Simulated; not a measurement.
**Uncharged defects in Cu3N (Pm-3m)**

Each row is a formation energy against the perfect crystal and the reservoirs in brackets; V_X is an empty X site, X_Y an X atom on a Y site, X_i an atom off the sites. Values in eV.

All numbers come from an electronic-structure code, plane waves with PAW, its PAW set soft_1, cutoff 420 eV. The structures are at rest with PBE, within the held lattices; other levels are single points on them. Neutral cells; Fermi-Dirac smearing of at most 0.10 eV in the solids, energies taken to zero width. The lattices are those relaxed with PBE, so at other levels the solids can be strained, which adds to the spread. Larger cells are relaxed from a start prepared with the learned potential CHGNet, on a coarser mesh till forces fall under 0.03 eV/Å, which some starts already meet. A dispersion term (D3(BJ), or D4 for r2SCAN) was computed beside these levels and is taken off wherever the name lacks it. Space groups of crystals are read within 0.01 Å. Static lattices, no vibrational contributions. Cells are local rest points, mostly with their start's symmetry. The d electrons get no Hubbard U. No correction for cell size. Mesh and cell size may move defect energies by 0.1 eV or more. The value holds for the reservoirs listed; other chemical potentials shift it. For some rows a cell is symmetric and got no random move, so less symmetric positions weren't tried.

| system | PBE | PBEsol | RPBE | LDA |
|---|---|---|---|---|
| V_Cu (32 sites; V_Cu amid 2 N; Cu (fcc)); Cu3N: no spin | 0.38 | 0.68 | 0.17 | 0.92 |
| V_N (32 sites; V_N amid 6 Cu; N2 (gas)); Cu3N: no spin | 1.02 | 1.73 | 0.47 | 2.45 |
| Cu_i (32 sites; Cu_i amid 12 Cu; Cu (fcc)); Cu3N: no spin | 0.19 | -0.10 | 0.33 | -0.16 |
| N_i (32 sites; N_i amid 12 Cu; N2 (gas)); Cu3N: no spin | 4.26 | … | 4.49 | 3.84 |

Q: Some entries are withheld; supply them.

A: 
- N_i (32 sites; N_i amid 12 Cu; N2 (gas)); Cu3N: no spin, PBEsol: 3.97
